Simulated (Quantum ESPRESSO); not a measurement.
Several settings converged on TiC (I4mm, 2 atoms in the cell)

```
TiC
1.0
    1.52629    -1.52629     2.15850
    1.52629     1.52629     2.15850
   -1.52629    -1.52629     2.15850
Ti C
1 1
Direct
  0.02316   0.98842   0.98842
  0.00000   0.50000   0.50000
```

Base method: PBE, PseudoDojo standard norm-conserving (PBE) pseudopotentials (plane waves; Quantum ESPRESSO 7.5).

Base settings: ecutwfc = 85 Ry; occupations = smearing; smearing = fd; degauss = 0.0073499 Ry; potentials = {Ti: Ti.upf, C: C.upf}; K_POINTS = automatic 9 9 9 0 0 0; conv_thr = 1e-10 Ry; mixing_beta = 0.3.

The count of work is k-points × plane waves × bands × iterations; it is no time. 

**Shifted k-point meshes**

This ladder describes the same crystal by other lattice vectors, the face-centred cubic primitive ones: (0, 2.1585, 2.1585), (2.1585, 0, 2.1585) and (2.1585, 2.1585, 0) Å. Its meshes therefore divide other reciprocal vectors than those of the cell printed above, which the other ladders use.

Only quantities that move along the ladder and can be compared are tabulated.

| K_POINTS | free energy less the last step's (meV/atom) | pressure (GPa) | largest difference of a force vector from the last step's (eV/Å) | count of work / last |
|---|---|---|---|---|
| automatic 2 2 2 1 1 1 | -85.73 | 3.32 | 0.224 | 0.014 |
| automatic 4 4 4 1 1 1 | 13.61 | 3.40 | 0.022 | 0.072 |
| automatic 6 6 6 1 1 1 | 3.55 | 3.28 | 0.017 | 0.21 |
| automatic 10 10 10 1 1 1 | 0.00 | 3.20 | 0.000 | 1.0 |

Coarsest K_POINTS that holds the free energy within 5 meV/atom: not settled: the last two steps still differ by 3.6 meV/atom, over half the tolerance, so the ladder does not show it.

Coarsest K_POINTS that holds the pressure within 0.1 GPa: not settled: the last two steps still differ by 0.08 GPa, over half the tolerance, so the ladder does not show it.

Coarsest K_POINTS that holds the forces within 0.02 eV/Å: not settled: the last two steps still differ by 0.017 eV/Å, over half the tolerance, so the ladder does not show it.

**The k-point mesh at a smearing width of 0.05 eV**

In this ladder: degauss = 0.0036749 Ry.

The second cell is the first with its lattice scaled by 0.98.

Only quantities that move along the ladder and can be compared are tabulated.

| K_POINTS | free energy less the last step's (meV/atom) | energy of the compressed cell less the first (meV/atom) | pressure (GPa) | largest difference of a force vector from the last step's (eV/Å) | count of work / last |
|---|---|---|---|---|---|
| automatic 5 5 5 0 0 0 | 16.16 | 43.74 | 3.32 | 0.215 | 0.096 |
| automatic 7 7 7 0 0 0 | 2.68 | 43.41 | 3.19 | 0.027 | 0.21 |
| automatic 10 10 10 0 0 0 | 0.63 | 43.56 | 3.21 | 0.002 | 0.66 |
| automatic 12 12 12 0 0 0 | 0.00 | 43.50 | 3.19 | 0.000 | 1.0 |

Coarsest K_POINTS that holds the forces within 0.02 eV/Å of the last step, with all finer ones: automatic 10 10 10 0 0 0; the step before is off by 0.027 eV/Å.

Coarsest K_POINTS that holds the energy of the compressed cell less the first within 0.2 meV/atom of the last step, with all finer ones: automatic 7 7 7 0 0 0, at 0.21 of the last step's count of work; the step before is off by 0.24 meV/atom.

Coarsest K_POINTS that holds the pressure within 0.05 GPa of the last step, with all finer ones: automatic 7 7 7 0 0 0, at 0.21 of the last step's count of work; the step before is off by 0.13 GPa.

The energy difference between the two cells stays within 1 meV/atom of the last step's from automatic 5 5 5 0 0 0 on, the total only from automatic 10 10 10 0 0 0 on: much of the error is common to both cells and cancels.

**The SCF threshold**

The mesh stays at the base's, so the ladder's end is converged at best in this setting alone.

Only quantities that move along the ladder and can be compared are tabulated.

| conv_thr | free energy less the last step's (meV/atom) | largest difference of a force vector from the last step's (eV/Å) | count of work / last |
|---|---|---|---|
| 0.0073 Ry | 18.54 | 0.022 | 0.19 |
| 7.3e-05 Ry | 0.07 | 0.000 | 0.44 |
| 1e-10 Ry | 0.00 | 0.000 | 0.94 |
| 7.3e-14 Ry | 0.00 | 0.000 | 1.0 |

Coarsest conv_thr that holds the free energy within 5 meV/atom of the last step, with all finer ones: 7.3e-05 Ry, at 0.44 of the last step's count of work; the step before is off by 19 meV/atom.

Coarsest conv_thr that holds the forces within 0.005 eV/Å of the last step, with all finer ones: 7.3e-05 Ry, at 0.44 of the last step's count of work; the step before is off by 0.022 eV/Å.

On the base run: the starting cell has typed, rounded lattice constants, without a prior relaxation at this level. Its lattice was rescaled by up to half a per cent. One atom was moved a little off its site on purpose. Spin polarisation is off. In the base run, with a pressure of about 3 GPa the cell is away from its equilibrium volume at this level.
